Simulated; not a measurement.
MgB2: response to strain

Consider MgB2 (space group P6/mmm, No. 191; relaxed with 0.1 eV smearing).

```yaml
crystal:
  lattice:
    - [3.06402, 0.00000, 0.00000]
    - [-1.53201, 2.65352, 0.00000]
    - [0.00000, 0.00000, 3.49767]
  atoms:
    - { symbol: Mg, position: [0.00000, 0.00000, 0.00000] }
    - { symbol: B, position: [0.66667, 0.33333, 0.50000] }
    - { symbol: B, position: [0.33333, 0.66667, 0.50000] }
```

Cartesian axes are those of the cell as printed.

Strains are applied to the cell and any free atomic positions relax.

Computed with PBEsol (PAW, spin-orbit coupling left out).

Notes on the quantities. pressure: mean of the normal stresses, compression positive; energy relative to the base: free energy F.

```csv
case,pressure,energy relative to the base
base,0.0 GPa,0 meV/atom
tensor shear ε_xz = +1.14 %,0.1 GPa,(withheld)
tensor shear ε_xz = +1.43 %,0.1 GPa,(withheld)
tensor shear ε_xz = +2.00 %,0.2 GPa,(withheld)
tensor shear ε_xz = +0.86 %,0.0 GPa,(withheld)
tensor shear ε_xz = +1.71 %,0.2 GPa,+2.6 meV/atom
tensor shear ε_xz = +0.29 %,0.0 GPa,+0.1 meV/atom
tensor shear ε_xz = +0.57 %,0.0 GPa,+0.3 meV/atom
```

### Question
Complete the table.

### Answer

- tensor shear ε_xz = +1.14 %, energy relative to the base: +1.2 meV/atom
- tensor shear ε_xz = +1.43 %, energy relative to the base: +1.9 meV/atom
- tensor shear ε_xz = +2.00 %, energy relative to the base: +3.6 meV/atom
- tensor shear ε_xz = +0.86 %, energy relative to the base: +0.7 meV/atom

Whether these cells are dynamically stable was not tested. The final runs are not spin-polarised.
